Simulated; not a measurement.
Take MgS in the rock salt structure (space group Fm-3m, No. 225; a = 5.1551 Å) as the base. Axes: x, y, z lie along the cube axes.

Level of theory: plane-wave PAW DFT at the PBE-D3(BJ) level (unnamed code 420 eV), no spin-orbit coupling.

Strains are applied to the cell and any free atomic positions relax; under biaxial strain the out-of-plane vector relaxes too.

One change was made to it. Results:

```json
[
 {"quantity": "pressure", "base": "0.00 GPa", "after": "-4.38 GPa"},
 {"quantity": "electron mass", "base": "0.53 mₑ along k, 0.29 mₑ across (at X)", "after": "0.52 mₑ along k, 0.29 mₑ across (at X)"}
]
```

Name the change that was made.
(A) biaxial strain +0.36 %, plane normal [001], relaxed out of plane
(B) isotropic strain +2.06 %
(C) uniaxial strain ε_xx = +3.71 %

B, isotropic strain +2.06 %. For comparison, the electron mass in the other runs: biaxial strain +0.36 %, plane normal [001], relaxed out of plane gives 0.52 mₑ along k, 0.30 mₑ across (at X); uniaxial strain ε_xx = +3.71 % gives 0.51 mₑ along k, 0.30 mₑ across (at X).

The levels and masses belong to the bands next to the band gap. Effective masses come from finite differences of ±0.01 Å⁻¹. Along k means along the line from Γ to the band edge. No phonon test of stability was made. The base started in Pnma and relaxed to Fm-3m at this level.
